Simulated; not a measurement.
Start of a relaxation of (Sn)8/(GaSb)10 zinc blende (110) superlattice on GaSb (the substrate's cell is 0.3 % off cubic on its mesh, so the two in-plane strains differ):

```yaml
crystal:
  lattice:
    - [4.39963, 0.00000, 0.00000]
    - [0.00000, 6.20110, 0.00000]
    - [0.00000, 0.00000, 41.66492]
  atoms:
    - { symbol: Sn, position: [0.00000, 0.00000, 0.00000] }
    - { symbol: Sn, position: [0.50000, 0.25000, 0.00000] }
    - { symbol: Sn, position: [0.50000, 0.50000, 0.05900] }
    - { symbol: Sn, position: [0.00000, 0.75000, 0.05900] }
    - { symbol: Sn, position: [0.00000, 0.00000, 0.11801] }
    - { symbol: Sn, position: [0.50000, 0.25000, 0.11801] }
    - { symbol: Sn, position: [0.50000, 0.50000, 0.17701] }
    - { symbol: Sn, position: [0.00000, 0.75000, 0.17701] }
    - { symbol: Sn, position: [0.00000, 0.00000, 0.23601] }
    - { symbol: Sn, position: [0.50000, 0.25000, 0.23601] }
    - { symbol: Sn, position: [0.50000, 0.50000, 0.29501] }
    - { symbol: Sn, position: [0.00000, 0.75000, 0.29501] }
    - { symbol: Sn, position: [0.00000, 0.00000, 0.35402] }
    - { symbol: Sn, position: [0.50000, 0.25000, 0.35402] }
    - { symbol: Sn, position: [0.50000, 0.50000, 0.41302] }
    - { symbol: Sn, position: [0.00000, 0.75000, 0.41302] }
    - { symbol: Ga, position: [0.00000, 0.00000, 0.46892] }
    - { symbol: Sb, position: [0.50000, 0.25000, 0.46892] }
    - { symbol: Ga, position: [0.50000, 0.50000, 0.52172] }
    - { symbol: Sb, position: [0.00000, 0.75000, 0.52172] }
    - { symbol: Ga, position: [0.00000, 0.00000, 0.57452] }
    - { symbol: Sb, position: [0.50000, 0.25000, 0.57452] }
    - { symbol: Ga, position: [0.50000, 0.50000, 0.62731] }
    - { symbol: Sb, position: [0.00000, 0.75000, 0.62731] }
    - { symbol: Ga, position: [0.00000, 0.00000, 0.68011] }
    - { symbol: Sb, position: [0.50000, 0.25000, 0.68011] }
    - { symbol: Ga, position: [0.50000, 0.50000, 0.73291] }
    - { symbol: Sb, position: [0.00000, 0.75000, 0.73291] }
    - { symbol: Ga, position: [0.00000, 0.00000, 0.78571] }
    - { symbol: Sb, position: [0.50000, 0.25000, 0.78571] }
    - { symbol: Ga, position: [0.50000, 0.50000, 0.83850] }
    - { symbol: Sb, position: [0.00000, 0.75000, 0.83850] }
    - { symbol: Ga, position: [0.00000, 0.00000, 0.89130] }
    - { symbol: Sb, position: [0.50000, 0.25000, 0.89130] }
    - { symbol: Ga, position: [0.50000, 0.50000, 0.94410] }
    - { symbol: Sb, position: [0.00000, 0.75000, 0.94410] }
```

All values below come from PBE (plane waves to 420 eV, PAW). Spin–orbit coupling is left out. Its k-point mesh 7×5×1, Fermi–Dirac width 0.01 eV.

Held fixed: cell quantities a, b, angles; free forces relaxed under 0.02 eV/Å.

Task: What does it relax into, and how much energy is released?

Result: The energy falls by 0.890 eV, and the end has space group Pmn2_1, which the start had and the run cannot lower.

```yaml
crystal:
  lattice:
    - [4.39963, 0.00000, 0.00000]
    - [0.00000, 6.20110, 0.00000]
    - [0.00000, 0.00000, 41.90698]
  atoms:
    - { symbol: Sn, position: [0.00000, 0.99057, 0.99976] }
    - { symbol: Sn, position: [0.50000, 0.26860, 0.99656] }
    - { symbol: Sn, position: [0.50000, 0.47491, 0.05721] }
    - { symbol: Sn, position: [0.00000, 0.75284, 0.05811] }
    - { symbol: Sn, position: [0.00000, 0.97838, 0.11736] }
    - { symbol: Sn, position: [0.50000, 0.25573, 0.11698] }
    - { symbol: Sn, position: [0.50000, 0.47755, 0.17660] }
    - { symbol: Sn, position: [0.00000, 0.75523, 0.17686] }
    - { symbol: Sn, position: [0.00000, 0.97755, 0.23642] }
    - { symbol: Sn, position: [0.50000, 0.25523, 0.23616] }
    - { symbol: Sn, position: [0.50000, 0.47838, 0.29566] }
    - { symbol: Sn, position: [0.00000, 0.75573, 0.29604] }
    - { symbol: Sn, position: [0.00000, 0.97491, 0.35581] }
    - { symbol: Sn, position: [0.50000, 0.25284, 0.35491] }
    - { symbol: Sn, position: [0.50000, 0.49057, 0.41326] }
    - { symbol: Sn, position: [0.00000, 0.76860, 0.41646] }
    - { symbol: Ga, position: [0.00000, 0.00205, 0.46987] }
    - { symbol: Sb, position: [0.50000, 0.24894, 0.47152] }
    - { symbol: Ga, position: [0.50000, 0.50838, 0.52312] }
    - { symbol: Sb, position: [0.00000, 0.75635, 0.52270] }
    - { symbol: Ga, position: [0.00000, 0.00545, 0.57531] }
    - { symbol: Sb, position: [0.50000, 0.25512, 0.57526] }
    - { symbol: Ga, position: [0.50000, 0.50506, 0.62778] }
    - { symbol: Sb, position: [0.00000, 0.75505, 0.62774] }
    - { symbol: Ga, position: [0.00000, 0.00487, 0.68027] }
    - { symbol: Sb, position: [0.50000, 0.25491, 0.68026] }
    - { symbol: Ga, position: [0.50000, 0.50487, 0.73275] }
    - { symbol: Sb, position: [0.00000, 0.75491, 0.73276] }
    - { symbol: Ga, position: [0.00000, 0.00506, 0.78524] }
    - { symbol: Sb, position: [0.50000, 0.25505, 0.78528] }
    - { symbol: Ga, position: [0.50000, 0.50545, 0.83771] }
    - { symbol: Sb, position: [0.00000, 0.75512, 0.83776] }
    - { symbol: Ga, position: [0.00000, 0.00838, 0.88990] }
    - { symbol: Sb, position: [0.50000, 0.25635, 0.89032] }
    - { symbol: Ga, position: [0.50000, 0.50205, 0.94315] }
    - { symbol: Sb, position: [0.00000, 0.74894, 0.94150] }
```
